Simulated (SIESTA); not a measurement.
Input and output of a self-consistent single point for the (110) slab of Nb (cut from a parent of space group no. 229; 4 atoms in the cell) (SIESTA).

Computed with GGA PBE, numerical atomic orbitals DZP, PseudoDojo PBE standard norm-conserving potentials (rewritten from UPF to PSML) (SIESTA 5.4.2).

The change in words: vacuum of 3 angstrom (first run: 14 Å). Reference geometry:
```yaml
crystal:
  lattice:
    - [2.87217, 0.00000, 0.00000]
    - [-3.82956, 2.70791, 0.00000]
    - [0.00000, 0.00000, 21.03530]
  atoms:
    - { symbol: Nb, position: [0.00000, 0.00000, 0.33277] }
    - { symbol: Nb, position: [0.00000, 0.50000, 0.44426] }
    - { symbol: Nb, position: [0.00000, 0.00000, 0.55574] }
    - { symbol: Nb, position: [0.00000, 0.50000, 0.66723] }
```

Reference input (self-consistent single point, DFT, GGA PBE, numerical atomic orbitals DZP, PseudoDojo PBE standard norm-conserving potentials (rewritten from UPF to PSML)): XC.functional = GGA; XC.authors = PBE; potentials = PseudoDojo PBE standard; PAO.BasisSize = DZP; PAO.EnergyShift = 0.005 Ry; MeshCutoff = 300 Ry; kgrid.MonkhorstPack = 9 9 1; OccupationFunction = FD; ElectronicTemperature = 100 meV; MaxSCFIterations = 150; SCF.Mixer.Method = Broyden; SCF.Mixer.Weight = 0.2. This run's input differs from it in these lines:

```diff
@@ -13,3 +13,3 @@
     -1.333333333    0.942809155    0.000000000
-     0.000000000    0.000000000    7.323828683
+     0.000000000    0.000000000    3.493974423
 %endblock LatticeVectors
@@ -17,6 +17,6 @@
 %block AtomicCoordinatesAndAtomicSpecies
-     0.000000000    0.000000000    2.437179766  1
-     0.333333333    0.471404578    3.253669483  1
-    -0.333333333    0.942809155    4.070159200  1
-     0.333333333    0.471404578    4.886648917  1
+     0.000000000    0.000000000    0.522251345  1
+     0.333333333    0.471404578    1.338740758  1
+    -0.333333333    0.942809155    2.155233665  1
+     0.333333333    0.471404578    2.971723078  1
 %endblock AtomicCoordinatesAndAtomicSpecies
```

Log, with long lists cut:

```
        iscf     Eharris(eV)        E_KS(eV)     FreeEng(eV)     dDmax    Ef(eV) dHmax(eV)
   scf:    1    -6743.746764    -6772.381084    -6772.527965  0.819414 -4.043591  9.964643
   scf:    2    -6646.635608    -6738.200209    -6738.341529  0.518391 -4.209896 26.914931
   scf:    3    -6779.241339    -6776.391897    -6776.534648  0.307458 -4.392974  3.473008
   scf:    4    -6777.975572    -6777.417313    -6777.561780  0.226620 -5.018326  0.270197
   scf:    5    -6777.431589    -6777.426344    -6777.571029  0.005413 -5.024911  0.098003
   [... 4 lines left out ...]
   scf:   10    -6777.428878    -6777.428848    -6777.573747  0.000579 -5.049953  0.002472
   scf:   11    -6777.428876    -6777.428862    -6777.573748  0.000131 -5.050312  0.001644
   scf:   12    -6777.428879    -6777.428870    -6777.573749  0.000074 -5.050375  0.001004
   scf:   13    -6777.428881    -6777.428876    -6777.573749  0.000051 -5.050402  0.000669
SCF Convergence by DM+H criterion
max |DM_out - DM_in|         :     0.0000505834
max |H_out - H_in|      (eV) :     0.0006692883
SCF cycle converged after 13 iterations

Using DM_out to compute the final energy and forces

siesta: E_KS(eV) =            -6777.4289

siesta: E_KS - E_eggbox =     -6777.4289

siesta: Atomic forces (eV/Ang):
     1   -0.000000    0.000000   -1.346888
     2   -0.000000    0.000000    0.143424
     3   -0.000000    0.000000   -0.143435
     4    0.000000    0.000000    1.346899
   Tot    0.000000    0.000000    0.000000
   Max    1.346899
   Res    0.552976    sqrt( Sum f_i^2 / 3N )
   Max    1.346899    constrained

Stress tensor Voigt[x,y,z,yz,xz,xy] (kbar):       81.72       65.80       96.82        0.00        0.00      -22.02
(Free)E + p*V (eV/cell)    -6781.5415
   [... lines left out ...]
siesta: FreeEng =     -6777.573749
   [... lines left out ...]
siesta:     0.051004   -0.013746    0.000000
siesta:    -0.013746    0.041072    0.000000
siesta:     0.000000    0.000000    0.060432

siesta: Cell volume =         78.050430 Ang**3

siesta: Pressure (static):
siesta:                Solid            Molecule  Units
siesta:          -0.00055367         -0.00097879  Ry/Bohr**3
siesta:          -0.05083586         -0.08986811  eV/Ang**3
siesta:         -81.44803120       -143.98458934  kBar
```

The run converged in 13 iterations. Against the reference run the free energy goes down by 493 meV/atom and the largest force goes from 0.364 to 1.347 eV/Å.

The starting cell has typed, rounded lattice constants, without a prior relaxation at this level. The slab is cut from that crystal, and its faces are unrelaxed. Its lattice was rescaled by up to half a per cent. Spin polarisation is off. Values carry the incompleteness of an atom-centred basis. Forces in this geometry exceed 1 eV/Å.

Cost on one core of a shared machine: roughly 2 min.
